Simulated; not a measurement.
# SnSe in the rock salt structure (space group Fm-3m, No. 225)

Space group Fm-3m (No. 225); a = b = c = 6.060 Å, α = β = γ = 90.00°

```tsv
atom	site	symmetry	x	y	z
Sn	4a	m-3m	0.0000	0.0000	0.0000
Se	4b	m-3m	0.5000	0.5000	0.5000
```
(The calculation used a cell of 2 atoms; values per cell refer to that cell.)

Method: PBE, spin-orbit coupling left out, earlier PAW set. k-mesh 9×9×9 (Γ-centred); smearing 0.05 eV (Fermi–Dirac).

- Volume per atom = 27.82 Å³
- Density = 5.90 g/cm³
- Band gap = zero
- Total energy = -5747.124 eV/atom (σ→0; compares only within this code and set-up)

Stability against distortions was not tested. The final runs are not spin-polarised. Gaps under 0.05 eV, about the width of the smearing, are given as zero. A zero or small gap of SnSe can be the functional's error rather than a property of the material.
